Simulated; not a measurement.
System: ZrCl2 (R3m, No. 160). Method: PBE-D4 (plane waves, PAW).

Run with plane-wave cutoff 500 eV, 14×14×14 k mesh, gaussian smearing 0.02 eV, scalar-relativistic PAW data made under PBE.

Cell (relaxed at this level):

ZrCl2 is modelled in the trigonal space group R3m, hexagonal axes (No. 160), Pearson symbol hR3. Cell: a = 3.3876 Å, b = 3.3876 Å, c = 19.6521 Å, α = 90.00°, β = 90.00°, γ = 120.00°. Zr on 3a has 6 Cl at 2.599 Å (trigonal prismatic). Cl1 on 3a has 3 Zr at 2.599 Å (trigonal pyramidal). Cl2 on 3a is coordinated by 3 Zr at 2.599 Å (trigonal pyramidal). (Neighbours: up to the widest gap in distance over summed covalent radii, below 1.35, at either atom; cation-cation and far metal-metal contacts left out.)
(The calculation used a cell of 3 atoms; values per cell refer to that cell.)

Estimate the band gap that the calculation returns.


- band gap = 0.91 eV (on the SCF k mesh)

Spin–orbit coupling is not included.

The program is an electronic-structure code.
